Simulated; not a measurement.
Effect of biaxial strain −2.92 %, plane normal [001], relaxed out of plane on InAgSe2

Take InAgSe$_{2}$ in the chalcopyrite structure (space group I-42d, No. 122; a = 6.0605 Å, c = 11.8860 Å) as the base. Axes: x, y, z lie along a, b, c of the conventional cell.

Now apply this change: biaxial strain −2.92 %, plane normal [001], relaxed out of plane (Cartesian); in-plane vectors clamped, the third vector and the atoms free.

Level of theory: PBEsol, PAW, 420 eV (without spin-orbit coupling). Γ-centred 8×8×8 mesh, Fermi–Dirac width 0.05 eV.

* **Volume per atom**: 26.82 Å³ (base 27.29 Å³)
* **Shortest interatomic distance**: 2.586 Å (base 2.606 Å)
* **Energy relative to the base (free energy F)**: +6.4 meV/atom
* **Pressure (mean of the normal stresses, compression positive)**: 0.9 GPa (base 0.0 GPa)
* **Band gap**: zero (uncertain: the Fermi level lies in a band; the base alone) (base 0.08 eV)
* **Out-of-plane strain**: +4.31 % (rough)
* **Mean in-plane stress (compression positive)**: +1.3 GPa (rough)

The mesh was chosen for an insulator and is coarse for the gapless case. Without a gap, meshes like the base's 8×8×8 leave anisotropic stresses uncertain by several tenths of a GPa, and small strain energies with them. Whether these cells are dynamically stable was not tested. All final runs are without spin polarisation. The zero or small gap of InAgSe2 can change with the level of theory.
